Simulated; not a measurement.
**Pressure series in Ga2O3**

Base system: Ga2O3 (space group C2/m, No. 12; a = 12.455 Å, b = 3.083 Å, c = 5.878 Å, α = γ = 90.00°, β = 103.70°).

Cell and atoms are relaxed at each pressure.

The values are results of PBE, no spin-orbit coupling, not measurements.

Notes on the quantities. enthalpy: H = E + PV relative to the base's energy.

| change | gap character | enthalpy | volume per atom | band gap |
|---|---|---|---|---|
| base | indirect, k = (0.455, -0.455, -1/2) in the run's primitive reciprocal basis → Γ | – | 10.97 Å³ | 2.01 eV |
| pressure −2 GPa | indirect, k = (0.455, -0.455, -1/2) in the run's primitive reciprocal basis → Γ | -0.14 eV/atom | 11.11 Å³ | 1.91 eV |
| pressure −1 GPa | indirect, k = (0.455, -0.455, -1/2) in the run's primitive reciprocal basis → Γ | -0.07 eV/atom | 11.04 Å³ | 1.96 eV |
| pressure 0.9 GPa | indirect, k = (0.455, -0.455, -1/2) in the run's primitive reciprocal basis → Γ | +0.06 eV/atom | 10.90 Å³ | 2.05 eV |
| pressure 2.1 GPa | indirect, k = (0.455, -0.455, -1/2) in the run's primitive reciprocal basis → Γ | +0.14 eV/atom | 10.82 Å³ | 2.11 eV |
| pressure 4.5 GPa | indirect, k = (0.455, -0.455, -1/2) in the run's primitive reciprocal basis → Γ | +0.30 eV/atom | 10.67 Å³ | 2.22 eV |
| pressure 9 GPa | – | +0.60 eV/atom | 10.41 Å³ | 2.41 eV |
| pressure 15 GPa | – | +0.98 eV/atom | 10.09 Å³ | 2.65 eV |
| pressure 22.5 GPa | indirect, M₂ → Γ | +1.44 eV/atom | 9.43 Å³ | 2.84 eV |
| pressure 30 GPa | indirect, M₂ → Γ | +1.88 eV/atom | 9.14 Å³ | 3.03 eV |

Load acts through the strain it causes; cell and atoms are relaxed under it. Stability against distortions was not tested. No other phases were tried under pressure, but between 15 and 22.5 GPa the relaxation itself falls into a denser structure of the same space group: a shrinks abruptly from 11.96 to 10.84 Å while c grows from 5.77 to 6.09 Å. The last two rows belong to that structure, so the changes in volume and gap across this step are not plain compression of the starting phase.
